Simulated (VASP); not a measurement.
## GaN: transverse stress against strain

GaN (wurtzite, P6_3mc, 11.756 Å³/atom and stress up to 0.19 GPa in the relaxed cell, c along z) under a strain ε along a direction in the basal plane (axis x), the other axes held. PBE in VASP (plane waves, PAW), 600 eV, 12×12×6 Γ-centred mesh, Gaussian smearing 0.05 eV; ions are relaxed, or left where forces stay under 0.02 eV/Å, within the symmetry of each cell. Stress is positive for a compressed cell.

Here s stands for strain and y for stress zz.

| strain (%) | stress zz (GPa) |
|---|---|
| -1.50 | 1.41 |
| -1.00 | 0.99 |
| -0.50 | 0.58 |
| 0.00 | 0.19 |
| 0.50 | -0.21 |
| 1.00 | -0.59 |
| 1.50 | -0.96 |
| 3.00 | ? |

Problem. Using a straight line, estimate the missing y at s = 3.00 from the other rows, showing the fit.

Solution. Means: s 0, y 0.201. About the means, the sum of products is -5.5300 and the sum of squares of s is 7.0000; the slope is their ratio. Least squares gives y = 0.201 - 0.7900·s. Residuals (row less fit): 0.024, -0.001, -0.016, -0.011, -0.016, -0.001, 0.024; standard error 0.019 (degrees of freedom: 5). The slope gives the elastic constant C13 = 79.0 ± 0.7 GPa (± standard error of the fit, which holds the terms cut off). At the withheld row, y = 0.201 - 0.7900 × 3.0 = -2.169 GPa. The calculation gives -2.01 GPa, 0.159 GPa above the prediction (4.6 % of the range of y in the table). The row lies outside the fitted rows, so this is an extrapolation. From the scatter of the fitted rows alone, a prediction at this place has a standard error of 0.029 GPa, so the miss is 5.5 times that.

A polynomial of degree 2 through the 12 other runs of the series gives -2.02 there, so most of the miss is curvature that the fit leaves out. Rows are the converged runs of the series near zero and its far end, less any whose ions stayed unrelaxed beside relaxed ones; series whose fitted rows scatter by over a few per cent of the range, as at a crossing or softening among them, aren't shown in this form. Most that stay on the fit to the last digits aren't either.
